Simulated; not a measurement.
## MgSe, pressure series

Consider MgSe in the rock salt structure (space group Fm-3m, No. 225).

```cif
data_MgSe
_chemical_formula_sum 'Mg1 Se1'
_space_group_name_H-M_alt 'P 1'
_space_group_IT_number 1
_cell_length_a 3.86955
_cell_length_b 3.86955
_cell_length_c 3.86955
_cell_angle_alpha 60.000
_cell_angle_beta 60.000
_cell_angle_gamma 60.000
loop_
_space_group_symop_operation_xyz
  'x, y, z'
loop_
_atom_site_label
_atom_site_type_symbol
_atom_site_fract_x
_atom_site_fract_y
_atom_site_fract_z
_atom_site_occupancy
Mg1 Mg 0.00000 0.00000 0.00000 1
Se1 Se 0.50000 0.50000 0.50000 1
```

Cell and atoms are relaxed at each pressure.

Level of theory: r2SCAN (plane waves to 500 eV, PAW, no spin-orbit coupling).

```tsv
pressure (GPa)	volume per atom (Å³/atom)
-2	21.156
-1	?
0	20.485
0.9	20.215
2.1	19.883
4.5	19.287
9	18.369
22.5	16.470
30	15.721
```

### Question
Fit the third-order Birch–Murnaghan form P(V) = (3B₀/2)[(V₀/V)^(7/3) − (V₀/V)^(5/3)]·[1 + (3/4)(B₀′ − 4)((V₀/V)^(2/3) − 1)] (squares taken in P) to the rows shown and predict the withheld row.

### Answer
Least squares on the printed values gives V₀ = 20.484 Å³/atom, B₀ = 66.2 GPa, B₀′ = 4.0; this predicts 20.806 Å³/atom, and the run gives 20.806 Å³/atom, in agreement.

Load acts through the strain it causes; cell and atoms are relaxed under it. Stability against distortions was not tested. Competing high-pressure phases were not computed.

The program is a first-principles code.
